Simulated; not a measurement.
Amorphous Ge₄₈N₆₄

Preparation: random packing, a CHGNet melt and quench, and a DFT relaxation. N atoms were pushed apart under 1.9 Å during the dynamics, to hinder bonds among them. The hot cell started wider than the set density and was brought back towards it in steps. It is the lowest in DFT energy of 4 quenches. It is a model cell: composition and starting density were chosen by hand, and all elements were melted together. No dispersion term was used.

Methods: PBE, scalar-relativistic without spin-orbit coupling; r2SCAN, scalar-relativistic without spin-orbit coupling; HSE06, scalar-relativistic without spin-orbit coupling. Geometry, pressure, stress and energy are those of the PBE run. Its sampling: a 2×2×2 Γ-centred mesh; Fermi-Dirac width 0.02 eV; no spin polarisation. Other functionals are single points at the zone centre (r2SCAN at 500 eV; exact exchange cut at the cell's faces), free to take moments where seeds were set.

```yaml
number_of_atoms_in_the_cell: 112
Density (volume relaxed, without dispersion): 4.89 g/cm^3
volume_per_atom: 13.30 Å^3
Pressure on a 2×2×2 Γ-centred mesh: 0.0 kbar
Largest force and stress component on that mesh (the relaxation ran on the zone centre alone): 0.15 eV/Å and 0.0 GPa
Energy relative to beta Ge3N4 (lowest mix at this level among the phases computed, not always the ambient ones): 0.344 eV/atom
Gap on a 2×2×2 Γ-centred mesh (PBE): 0.48 eV
Gap at the zone centre (PBE): 0.61 eV
Gap at the zone centre (r2SCAN): 0.75 eV
Gap at the zone centre (HSE06): 1.23 eV
```

Neighbours within Ge-Ge 2.81 Å, Ge-N 2.44 Å, N-N 1.70 Å count as bonded. Two cations that share two anions don't count as bonded, nor two that share one unless they lie closer than Ge-Ge 2.57 Å.

```
Property                                                                                                                            Value
---------------------------------  ------------------------------------------------------------------------------------------------------
Mean coordination of Ge by anions  3.98 (1 with 2, 5 with 3, 37 with 4, 4 with 5, 1 with 6); 2 close contacts or bonds to cations besides
Mean coordination of N                                                                              3.14 (1 with 2, 53 with 3, 10 with 4)
Mean Ge-N bond                                                                                      1.929 Å (spread 0.108 Å, 191 counted)
Mean N-N bond                                                                                         1.354 Å (spread 0.083 Å, 5 counted)
```

Its density started from a set value of 4.88 g/cm³. Cooling (nominally 230 K/ps over its main leg) ran many orders faster than in experiment, which tends to leave more defects and strain. Values belong to this one cell and scatter from quench to quench. Volume and shape were free in the relaxation. On a 2×2×2 Γ-centred mesh force components of up to 0.15 eV/Å stay, since the relaxation ran on the zone centre alone.
